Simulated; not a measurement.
# WSi2: response to strain

The reference is WSi₂ (space group I4/mmm, No. 139; a = 3.229 Å, c = 7.870 Å; relaxed with 0.1 eV smearing). Axes: x, y, z lie along a, b, c of the conventional cell.

Strains are applied to the cell and any free atomic positions relax; under biaxial strain the out-of-plane vector relaxes too; under stress the whole cell relaxes.

Computed with PBE (plane waves to 420 eV, PAW, no spin-orbit coupling).

Notes on the quantities. energy relative to the base: free energy F.

```tsv
variant	space group	energy relative to the base	volume per atom
base	I4/mmm (No. 139)	0 meV/atom	13.67 Å³
biaxial strain −1.64 %, plane normal [001], relaxed out of plane	I4/mmm (No. 139)	+12 meV/atom	13.31 Å³
biaxial strain +0.53 %, plane normal [001], relaxed out of plane	I4/mmm (No. 139)	+1.2 meV/atom	13.79 Å³
uniaxial stress, 0.5 GPa compression along z	I4/mmm (No. 139)	0.0 meV/atom	13.67 Å³
uniaxial stress, 8 GPa tension along z	I4/mmm (No. 139)	+6.2 meV/atom	13.83 Å³
uniaxial stress, 8 GPa compression along x	Immm (No. 71)	+7.0 meV/atom	13.50 Å³
```

Stability under load was not tested beyond the relaxation. All final runs are without spin polarisation.

The program is a first-principles code.
